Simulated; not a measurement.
Band offsets of BeSe less AlP at a (110) junction, both in the zinc blende type on the lattice of AlP, plain interfaces, from a 7/7 superlattice relaxed at PBE. Every level ran on that geometry; hybrids on coarser meshes.

Methods: PBE (plane waves to 420 eV, PAW); HSE06 (plane waves to 420 eV, PAW); HSE06 with spin-orbit coupling (plane waves to 420 eV, PAW). Geometries and values that name no level are of the first. Values not marked SOC have no spin–orbit coupling; PBE gaps are too small against experiment. Its k-point mesh 6×5×1, Fermi–Dirac width 0.01 eV. HSE06 ran on meshes of its own (5×4×5, 5×4×6, 4×3×1, 4×3×4 and others); its edges and gaps are taken over the mesh and over extra points off it, mostly where PBE has its edges.

```
level                     valence offset (eV)  conduction offset (eV)   alignment
------------------------  -------------------  ----------------------  ----------
PBE                                     -0.13                   +0.70      type I
HSE06 edges, PBE line-up           (withheld)              (withheld)  (withheld)
HSE06                              (withheld)              (withheld)           –
HSE06+SOC                          (withheld)              (withheld)  (withheld)
```

### Question
Complete the blanks.

### Answer

- HSE06 edges, PBE line-up, valence offset (eV): -0.22
- HSE06 edges, PBE line-up, conduction offset (eV): +0.75
- HSE06 edges, PBE line-up, alignment: type I
- HSE06, valence offset (eV): -0.18
- HSE06, conduction offset (eV): +0.79
- HSE06+SOC, valence offset (eV): -0.15
- HSE06+SOC, conduction offset (eV): +0.79
- HSE06+SOC, alignment: type I

Against the last row, PBE's valence offset differs by +0.02 eV and its conduction offset by -0.09 eV (PBE less that row).
